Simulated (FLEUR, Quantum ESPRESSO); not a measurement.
A FLEUR input for a self-consistent single point of MoS2 (P1, 6 atoms in the cell) (DFT, PBEsol, all-electron FLAPW (FLEUR), scalar-relativistic valence):

Input of the input generator:

```
MoS2 FLAPW
&input film=f /
6.0195899597 0.0000000765 0.0000000000
-3.0097950461 5.2131177872 0.0000000000
0.0000000000 0.0000000000 24.9035478635
1.0
1.0 1.0 1.0

6
42 0.0032590000 0.0024390000 0.2507230000
42 0.0029280000 -0.0015590000 0.7477830000
16 0.3247800000 0.6658810000 0.3672150000
16 0.6622690000 0.3414370000 0.6346490000
16 0.6641970000 0.3255180000 0.8665000000
16 0.3425660000 0.6662850000 0.1331290000

&comp jspins=1 /
&exco xctyp='PBEs' /
&kpt div1=6 div2=6 div3=2 gamma=t /
&end /
```

```xml
<?xml version="1.0" encoding="UTF-8" standalone="no"?>
<fleurInput fleurInputVersion="0.39">
   <comment>
      MoS2 FLAPW                                                                                          
   </comment>
   <calculationSetup>
      <cutoffs Kmax="4.0" Gmax="16.0" GmaxXC="16.0" numbands="0"/>
      <scfLoop itmax="80" minDistance="0.00001" maxIterBroyd="40" imix="Anderson" alpha="0.05" precondParam="0.0" spinf="2.0"/>
      <coreElectrons ctail="T" frcor="F" kcrel="0" coretail_lmax="0"/>
      <xcFunctional name="PBEs" relativisticCorrections="F"/>
      <magnetism jspins="1"/>
      <soc l_soc="F" theta="0.0" phi="0.0" spav="F"/>
      <expertModes spex="0" secvar="F"/>
      <geometryOptimization l_f="T" forcealpha="1.0" forcemix="BFGS" epsdisp="0.00001" epsforce="0.00001"/>
      <ldaU l_linMix="F" mixParam="0.05" spinf="1.0"/>
   </calculationSetup>
   <cell>
      <bzIntegration valenceElectrons="52.0" mode="hist" fermiSmearingEnergy="0.0001">
         <kPointListSelection listName="default-1"/>
         <!-- k-points included here -->
         <xi:include xmlns:xi="http://www.w3.org/2001/XInclude" href="kpts.xml"> </xi:include>
      </bzIntegration>
      <!-- symmetry operations included here -->
      <xi:include xmlns:xi="http://www.w3.org/2001/XInclude" href="sym.xml"> </xi:include>
      <bulkLattice scale="1.0">
         <bravaisMatrix>
            <row-1>    6.0195899597000002     0.0000000765000000     0.0000000000000000</row-1>
            <row-2>   -3.0097950460999998     5.2131177871999999     0.0000000000000000</row-2>
            <row-3>    0.0000000000000000     0.0000000000000000    24.9035478634999983</row-3>
         </bravaisMatrix>
      </bulkLattice>
   </cell>
   <atomSpecies>
      <species name="Molybdenum (Mo)" element="Mo" atomicNumber="42">
         <mtSphere radius="2.46" gridPoints="867" logIncrement="0.015"/>
         <atomicCutoffs lmax="10" lnonsphr="8"/>
         <electronConfig flipSpins="F">
            <coreConfig>(1s1/2) (2s1/2) (2p1/2) (2p3/2) (3s1/2) (3p1/2) (3p3/2) (3d3/2) (3d5/2)</coreConfig>
            <valenceConfig>(4s1/2) (4p1/2) (4p3/2) (5s1/2) (4d3/2) (4d5/2)</valenceConfig>
            <stateOccupation state="(5s1/2)" spinUp="0.5" spinDown="0.5"/>
            <stateOccupation state="(4d3/2)" spinUp="1.0" spinDown="1.0"/>
            <stateOccupation state="(4d5/2)" spinUp="1.5" spinDown="1.5"/>
         </electronConfig>
         <energyParameters s="5" p="5" d="4" f="4"/>
         <lo type="SCLO" l="0" n="4" eDeriv="0"/>
         <lo type="SCLO" l="1" n="4" eDeriv="0"/>
      </species>
      <species name="Sulfur (S)" element="S" atomicNumber="16">
         <mtSphere radius="1.60" gridPoints="565" logIncrement="0.02"/>
         <atomicCutoffs lmax="6" lnonsphr="4"/>
         <electronConfig flipSpins="F">
            <coreConfig>(1s1/2) (2s1/2) (2p1/2) (2p3/2)</coreConfig>
            <valenceConfig>(3s1/2) (3p1/2) (3p3/2)</valenceConfig>
            <stateOccupation state="(3p1/2)" spinUp="0.6666666666667" spinDown="0.6666666666667"/>
            <stateOccupation state="(3p3/2)" spinUp="1.3333333333333" spinDown="1.3333333333333"/>
         </electronConfig>
         <energyParameters s="3" p="3" d="3" f="4"/>
      </species>
   </atomSpecies>
   <atomGroups>
      <atomGroup species="Molybdenum (Mo)">
         <relPos label="                   1">.0032590000 .0024390000 .2507230000</relPos>
         <force calculate="T" relaxXYZ="TTT"/>
      </atomGroup>
      <atomGroup species="Molybdenum (Mo)">
         <relPos label="                   2">.0029280000 -.0015590000 -.2522170000</relPos>
         <force calculate="T" relaxXYZ="TTT"/>
      </atomGroup>
      <atomGroup species="Sulfur (S)">
         <relPos label="                   3">.3247800000 -.3341190000 .3672150000</relPos>
         <force calculate="T" relaxXYZ="TTT"/>
      </atomGroup>
      <atomGroup species="Sulfur (S)">
         <relPos label="                   4">-.3377310000 .3414370000 -.3653510000</relPos>
         <force calculate="T" relaxXYZ="TTT"/>
      </atomGroup>
      <atomGroup species="Sulfur (S)">
         <relPos label="                   5">-.3358030000 .3255180000 -.1335000000</relPos>
         <force calculate="T" relaxXYZ="TTT"/>
      </atomGroup>
      <atomGroup species="Sulfur (S)">
         <relPos label="                   6">.3425660000 -.3337150000 .1331290000</relPos>
         <force calculate="T" relaxXYZ="TTT"/>
      </atomGroup>
   </atomGroups>
   <output dos="F" band="F" slice="F">
      <checks vchk="F" cdinf="F"/>
      <bandDOS minEnergy="-.5*Htr" maxEnergy="0.5*Htr" sigma="0.015" storeEVData="T"/>
      <vacuumDOS vacdos="F" integ="F" star="F" nstars="0" locx1="0.0" locy1="0.0" locx2="0.0" locy2="0.0" nstm="0" tworkf="0.0"/>
      <unfoldingBand unfoldBand="F" supercellX="1" supercellY="1" supercellZ="1"/>
      <plotting iplot="0" polar="F">
         <plot TwoD="T" vec1="  1.0  0.0  0.0" vec2="  0.0  1.0  0.0" vec3="  0.0  0.0  1.0" zero="  0.0  0.0  0.0" file="plot"/>
      </plotting>
      <chargeDensitySlicing numkpt="0" minEigenval="0.0" maxEigenval="0.0" nnne="0" pallst="F"/>
      <specialOutput eonly="F"/>
      <magneticCircularDichroism mcd="F" energyLo="-10.0" energyUp="0.0"/>
   </output>
  <!-- We include the file relax.xml here to enable relaxations (see documentation) -->
  <xi:include xmlns:xi="http://www.w3.org/2001/XInclude" href="relax.xml"> <xi:fallback/> </xi:include>
</fleurInput>
```

Translate this input to Quantum ESPRESSO.

This is the input that was run; spellings and numerical settings could be chosen otherwise.

```fortran
&control
  calculation = 'scf'
  prefix = 'pwscf'
  outdir = './work'
  pseudo_dir = './'
  tprnfor = .true.
  tstress = .true.
/
&system
  ibrav = 0
  celldm(1) = 6.019590289
  nat = 6
  ntyp = 2
  ecutwfc = 80
  occupations = 'fixed'
  nbnd = 32
/
&electrons
  conv_thr = 1.0d-10
  mixing_beta = 0.3
/
ATOMIC_SPECIES
Mo    95.9500  Mo.upf
S     32.0600  S.upf
ATOMIC_POSITIONS crystal
Mo    0.003259000    0.002439000    0.250723000
Mo    0.002928000   -0.001559000    0.747783000
S     0.324780000    0.665881000    0.367215000
S     0.662269000    0.341437000    0.634649000
S     0.664197000    0.325518000    0.866500000
S     0.342566000    0.666285000    0.133129000
K_POINTS automatic
6 6 2  0 0 0
CELL_PARAMETERS alat
   1.000000000     0.000000000     0.000000000
  -0.500000000     0.866025309     0.000000000
   0.000000000     0.000000000     4.137083534
```

Basis settings and potentials, where a program has them, do not carry over. This input uses DFT, PBEsol, plane waves, PseudoDojo standard norm-conserving (PBESOL) pseudopotentials.

The starting cell comes from a database of computed structures (which also holds hypothetical and non-ambient phases and stackings), without a prior relaxation at this level. Its atoms were displaced at random from the sites of space group no. 194.
